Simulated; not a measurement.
Start of a relaxation of wurtzite ZnO, (0001) cell, strained to GaN (held in plane at the lattice of GaN):

```yaml
crystal:
  lattice:
    - [3.21814, 0.00000, 0.00000]
    - [-1.60907, 2.78699, 0.00000]
    - [0.00000, 0.00000, 5.39290]
  atoms:
    - { symbol: Zn, position: [0.33333, 0.66667, 0.00000] }
    - { symbol: O, position: [0.33333, 0.66667, 0.37600] }
    - { symbol: Zn, position: [0.66667, 0.33333, 0.50000] }
    - { symbol: O, position: [0.66667, 0.33333, 0.87600] }
```

Computed with PBE (plane waves to 420 eV, PAW). Spin–orbit coupling is left out. Its k-point mesh 12×12×6, Fermi–Dirac width 0.01 eV.

Held fixed: cell quantities a, b, angles; free forces relaxed under 0.01 eV/Å.

### Question
What does it relax into, and how much energy is released?

### Answer
The energy falls by 0.006 eV, and the end has space group P6_3mc, which the start had and the run cannot lower.

```yaml
crystal:
  lattice:
    - [3.21814, 0.00000, 0.00000]
    - [-1.60907, 2.78699, 0.00000]
    - [0.00000, 0.00000, 5.38329]
  atoms:
    - { symbol: Zn, position: [0.33333, 0.66667, 0.00284] }
    - { symbol: O, position: [0.33333, 0.66667, 0.37316] }
    - { symbol: Zn, position: [0.66667, 0.33333, 0.50284] }
    - { symbol: O, position: [0.66667, 0.33333, 0.87316] }
```
